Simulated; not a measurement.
The reference is AlAs in the zinc blende structure (space group F-43m, No. 216; a = 5.728 Å).

(Cell as relaxed with PBE.)

Levels (PAW): PBE (420 eV, scalar-relativistic without spin-orbit coupling); r2SCAN (500 eV, no SOC).

Each level relaxes its own structure.

```csv
base,PBE,r2SCAN
volume per atom,23.50 Å³,22.88 Å³
lattice parameter a,5.728 Å,5.678 Å
band gap,1.50 eV,1.82 eV
```

The change: a negative pressure, −2 GPa.

| quantity | PBE | r2SCAN |
|---|---|---|
| electron mass | 0.092 mₑ (at Γ) | 0.85 mₑ along k, 0.24 mₑ across (at X) |
| band gap | 1.53 eV | 1.85 eV |

PBE's band gap lies 0.32 eV below r2SCAN's. Neither level is exact; r2SCAN is the comparison here, not a measurement.

Load acts through the strain it causes; cell and atoms are relaxed under it. Effective masses come from finite differences of ±0.01 Å⁻¹. Along k means along the line from Γ to the band edge. No phonon test of stability was made.
